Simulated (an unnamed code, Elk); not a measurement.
An Elk input for a self-consistent single point of Co2As (P-6m2, 3 atoms in the cell) (DFT, PBEsol, all-electron FP-LAPW, Elk's shipped species files, APW+lo basis with extra local orbitals):

```
tasks
  0

xctype
  22

spinpol
  .true.

reducebf
  0.8

rgkmax
  7.5

gmaxvr
  14.0

nxlo
  2

lorbcnd
  .true.

rmtscf
  0.82

lmaxi
  3

nempty
  10

swidth
  0.00367493

maxscl
  100

scale
  7.128873542

avec
    1.0000000000    0.0000000406    0.0000000000
   -0.5000000351    0.8660253835    0.0000000000
    0.0000000000    0.0000000000    0.7050006946

sppath
  './'

atoms
  2
  'Co.in'
  2
  0.6666666667  0.3333333333  0.0000000000    0.0 0.0 -0.75
  0.3333333333  0.6666666667  0.5000000000    0.0 0.0 -0.75
  'As.in'
  1
  0.0000000000  0.0000000000  0.5000000000    0.0 0.0 0.0

ngridk
  7 7 8
```

Problem. Give the unnamed-code input for the same structure, mesh, smearing and functional.

Solution. One input that does it (others would too):

Unnamed-code input:
```yaml
crystal:
  lattice:
    - [3.772437, 0.000000, 0.000000]
    - [-1.886219, 3.267027, 0.000000]
    - [0.000000, 0.000000, 2.659571]
  atoms:
    - { symbol: Co, position: [0.666667, 0.333333, 0.000000], spin: 3.0 }
    - { symbol: Co, position: [0.333333, 0.666667, 0.500000], spin: 3.0 }
    - { symbol: As, position: [0.000000, 0.000000, 0.500000] }
kpoints:
  mp_grid:
    grid: [7, 7, 8]
hamiltonian:
  xc: pbesol
  pseudopotentials:
    paw: { folder: ./paw }
    kind: paw
magnetization:
  spin_polarized: true
scf:
  occupations:
    method: fermi_dirac
    width: 0.1
output:
  forces: true
  eigenvalues: true
  stress: true
```

Basis settings and potentials, where a program has them, do not carry over. This input uses DFT, PBEsol, plane waves, PAW files made with PBE. Both were run: size of the net moment 0.42 μB/atom in Elk and 0.43 in the unnamed code.

On the unnamed code: the starting cell comes from a database of computed structures (which also holds hypothetical and non-ambient phases and stackings), without a prior relaxation at this level. Its lattice was rescaled by a random factor within 2.5 % of one. For this run, on top of that: lattice scaled by 0.98. The magnetic order is the one reached from the typed start; others were not searched systematically. With a pressure of about 15 GPa the cell is away from its equilibrium volume at this level.

On Elk: the starting cell comes from a database of computed structures (which also holds hypothetical and non-ambient phases and stackings), without a prior relaxation at this level. Its lattice was rescaled by a random factor within 2.5 % of one. For this run, on top of that: lattice scaled by 0.98. The magnetic order is the one reached from the typed start; others were not searched systematically. Values depend on the basis (sphere radii, cutoffs, local orbitals), which need not be converged.
